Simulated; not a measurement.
Defect: Ti vacancy in TiO2 (Pbca), charge state -4. Method: PBE, PAW (plane waves to 420 eV).

96-site cell at the relaxed PBE lattice, the Γ point alone, smearing 0.01 eV, spin-restricted, no finite-size correction. Energies are static. The charge state is imposed; whether it is stable for some Fermi level was not computed. Forms of the defect that were not tried may lie lower.

Barriers: single points on a 2×2×2 k-point mesh shifted by half a step at the bands' geometries.

Relaxed starting cell (atoms counted from 1):

```xyz
95
Lattice="10.3397 0.0000 0.0000 0.0000 9.2579 0.0000 0.0000 0.0000 11.0085" Properties=species:S:1:pos:R:3 pbc="T T T"
Ti     0.6956     3.4148     7.7412
Ti     5.8415     3.4130     2.2238
Ti     5.8703     3.4410     7.7407
Ti     4.4897     5.8199     3.2470
Ti     4.4112     5.7879     8.8219
Ti     9.7448     5.6793     3.2127
Ti     9.6307     5.8085     8.7701
Ti     1.8196     5.7622     4.9145
Ti     1.9195     5.8387    10.4767
Ti     7.1004     5.8620     4.9825
Ti     7.0489     5.7848    10.5153
Ti     3.0597     3.4380     0.6542
Ti     3.2839     3.4357     5.9982
Ti     8.5580     3.4744     0.6144
Ti     8.4343     3.4151     5.9893
Ti     3.2717     1.2119     3.2510
Ti     3.2762     1.1918     8.7779
Ti     8.4687     1.2176     3.2622
Ti     8.4246     1.1872     8.7987
Ti     1.9005     8.0506     2.2345
Ti     1.8570     8.1087     7.6800
Ti     7.0925     8.0334     2.2959
Ti     7.0361     8.0573     7.7832
Ti     4.5046     8.0980     0.4980
Ti     4.4568     8.0060     6.0461
Ti     9.6429     8.0316     0.5092
Ti     9.6579     8.0808     6.0205
Ti     0.6391     1.2565     4.8741
Ti     0.6738     1.2111    10.5247
Ti     5.8524     1.1373     5.0153
Ti     5.8590     1.2886    10.5496
O      2.5832     2.4042     2.1157
O      2.3912     2.4969     7.6644
O      7.5374     2.5003     2.1293
O      7.5595     2.4912     7.6484
O      2.7992     6.7591     3.3604
O      2.7891     6.7737     8.8143
O      7.9389     6.7659     3.3861
O      7.9565     6.7550     8.8520
O      0.2036     6.7991     4.9690
O      0.1788     6.7536    10.4086
O      5.3860     6.7456     4.9142
O      5.3639     6.7724    10.3896
O      4.9754     2.5202     0.5984
O      4.9740     2.4856     6.1076
O     10.0444     2.4355     0.4566
O     10.1459     2.5085     6.1068
O      4.9955     2.1214     3.3568
O      4.9783     2.1346     8.8577
O     10.0613     2.0454     3.4512
O     10.1377     2.0975     8.8024
O      0.2167     7.1171     2.1472
O      0.2016     7.1258     7.6960
O      5.3814     7.1060     2.1547
O      5.3594     7.1337     7.6516
O      2.7842     7.1451     0.5841
O      2.7983     7.1664     6.1142
O      7.9483     7.1199     0.5981
O      7.9462     7.0995     6.1249
O      2.3849     2.1177     4.9063
O      2.3492     2.1538    10.3921
O      7.5547     2.1241     4.8991
O      7.5268     2.1155    10.3837
O      4.2474     0.0746     4.7304
O      4.1876     0.1120    10.2110
O      9.3274     0.0541     4.7143
O      9.3791     0.0624    10.1919
O      0.9454     9.1596     0.8187
O      0.9268     9.1668     6.3211
O      6.1047     9.1650     0.8151
O      6.1632     9.1652     6.3346
O      3.5555     9.1033     1.9703
O      3.5620     9.1928     7.4542
O      8.6953     9.1435     1.9477
O      8.6890     9.1545     7.4744
O      1.6246     0.0790     3.5611
O      1.6423     0.0963     9.0511
O      6.7736     0.0675     3.5799
O      6.7765     0.0765     9.0742
O      1.6463     4.5998     0.7556
O      1.6526     4.5171     6.3274
O      6.7235     4.5410     0.7780
O      6.8128     4.5169     6.2949
O      3.5687     4.7117     4.7072
O      3.5532     4.7498    10.1726
O      8.7130     4.7056     4.6837
O      8.6892     4.7262    10.1919
O      0.9544     4.8093     3.6401
O      0.9421     4.7118     9.0571
O      6.1176     4.7171     3.5381
O      6.1414     4.7212     9.0427
O      4.1913     4.5483     1.9467
O      4.2273     4.5220     7.4418
O      9.2082     4.6363     1.8853
O      9.3843     4.5337     7.4401
```
Cell charge -4.

End state 1 differs by these moves (Å; atoms that move under 0.08 Å are left out):

| atom | element | Δx | Δy | Δz |
|---|---|---|---|---|
| 6 | Ti | -0.07 | 0.17 | 0.00 |
| 8 | Ti | 0.07 | 0.09 | 0.08 |
| 10 | Ti | -0.01 | -0.08 | 0.03 |
| 11 | Ti | -0.01 | 0.09 | -0.05 |
| 12 | Ti | 0.16 | -0.07 | -0.02 |
| 14 | Ti | -0.12 | 0.01 | -0.12 |
| 15 | Ti | 0.01 | -0.08 | -0.02 |
| 16 | Ti | -2.56 | 2.19 | -1.01 |
| 20 | Ti | 0.09 | 0.15 | 0.06 |
| 23 | Ti | -0.04 | 0.04 | -0.09 |
| 24 | Ti | -0.10 | 0.02 | 0.09 |
| 28 | Ti | 0.16 | -0.11 | 0.02 |
| 30 | Ti | -0.21 | 0.05 | -0.16 |
| 31 | Ti | 0.01 | -0.10 | -0.03 |
| 32 | O | -0.28 | 0.17 | -0.06 |
| 46 | O | 0.10 | 0.06 | 0.15 |
| 48 | O | 0.17 | 0.10 | 0.03 |
| 50 | O | 0.06 | 0.08 | -0.07 |
| 60 | O | -0.10 | 0.07 | 0.14 |
| 72 | O | -0.02 | -0.03 | -0.10 |
| 76 | O | -0.17 | -0.09 | 0.06 |
| 80 | O | -0.07 | -0.03 | 0.04 |
| 82 | O | 0.11 | 0.01 | 0.00 |
| 88 | O | -0.01 | -0.07 | -0.08 |
| 94 | O | 0.15 | -0.08 | 0.04 |

Q: Give the forward and backward barriers to end state 1 at the level PBE, PAW.

A: forward 2.64 eV, backward 2.64 eV; at the saddle point atom 16 has neighbours O at 1.72, O at 1.83, O at 1.89, O at 1.93 Å. The saddle point's order was not checked.
